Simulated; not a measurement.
Starting structure for the (100) surface of rock-salt TaC, Mo on all Ta sites of the second plane (bottom of the slab: a bare face, its two planes held).

```yaml
crystal:
  lattice:
    - [3.16473, 0.00000, 0.00000]
    - [0.00000, 3.16473, 0.00000]
    - [0.00000, 0.00000, 27.00000]
  atoms:
    - { symbol: C, position: [0.00000, 0.00000, 0.29635] }
    - { symbol: Ta, position: [0.50000, 0.50000, 0.29635] }
    - { symbol: C, position: [0.50000, 0.50000, 0.37923] }
    - { symbol: Ta, position: [0.00000, 0.00000, 0.37923] }
    - { symbol: C, position: [0.00000, 0.00000, 0.46211] }
    - { symbol: Ta, position: [0.50000, 0.50000, 0.46211] }
    - { symbol: C, position: [0.50000, 0.50000, 0.54500] }
    - { symbol: Ta, position: [0.00000, 0.00000, 0.54500] }
    - { symbol: C, position: [0.00000, 0.00000, 0.62432] }
    - { symbol: Mo, position: [0.50000, 0.50000, 0.62432] }
    - { symbol: C, position: [0.50000, 0.50000, 0.70365] }
    - { symbol: Ta, position: [0.00000, 0.00000, 0.70365] }
```

Method: PBE (plane waves to 420 eV, PAW).

Slab: 12 atoms, 11.0 Å thick at the start; k 12x12x1, smearing 0.1 eV, dipole-corrected; 4 atoms held, the rest relaxed; start symmetry kept, larger cells not searched; no spin, no spin-orbit, no U. Held atoms (counted from 1): 1, 2, 3, 4.

Problem. Which atoms move most when this structure relaxes, how far, and what energy is gained?

Solution. the energy falls by 0.33 eV. In PBE it is, or lies within 0.01 eV a 1x1 cell of, the lowest of the 2 structures of its composition computed so far; larger cells were not tried. Moves over a fifth of the largest (Å, atoms counted from 1):

```
atom    Δx    Δy     Δz
----  ----  ----  -----
C11   0.00  0.00   0.20
C9    0.00  0.00   0.10
C7    0.00  0.00  -0.05
Ta8   0.00  0.00   0.04
```

Path of the relaxation:

```tsv
step	E − E_final (eV)	largest force component (eV/Å)
1	0.334	2.205
2	0.064	1.079
3	0.004	0.214
4	0.000	0.073
5	0.000	0.009
```
